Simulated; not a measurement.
The parent structure is SnS in the GeS type structure (space group Pnma, No. 62).

```xyz
8
Lattice="11.1555 0.0000 0.0000 0.0000 3.9999 0.0000 0.0000 0.0000 4.2608" Properties=species:S:1:pos:R:3 pbc="T T T"
Sn     6.8988     2.9999     2.6066
Sn     9.8344     1.0000     0.4762
Sn     4.2567     1.0000     1.6542
Sn     1.3210     2.9999     3.7846
S      3.9364     2.9999     4.1554
S      1.6413     1.0000     2.0250
S      7.2191     1.0000     0.1054
S      9.5141     2.9999     2.2358
```

The values are results of PBE-D3(BJ)/PAW, spin-orbit coupling left out, earlier PAW set, not measurements.

Before the change:

In-plane lattice parameter a: 7.559 bohr
Shortest interatomic distance: 4.992 bohr

The change: a free-standing slab of 3 layers (12 atoms, 4 a layer) is cut normal to the stacking axis, with 15 Å of vacuum and the in-plane cell relaxed.

Q: How does this affect the thickness between the outermost nuclei, in-plane lattice parameter a, excess energy per area of both faces and shortest interatomic distance?

A: The thickness between the outermost nuclei amounts to 14.03 Å; the in-plane lattice parameter a rises by 0.034 bohr, from 7.559 bohr to 7.593 bohr; the excess energy per area of both faces (slab less bulk energy over the cell's area: twice a surface energy) amounts to 0.61 J/m²; the shortest interatomic distance falls by 0.058 bohr, from 4.992 bohr to 4.934 bohr.

Slab and bulk use different k-meshes, which limits the precision of the excess energy. No phonon test of stability was made.
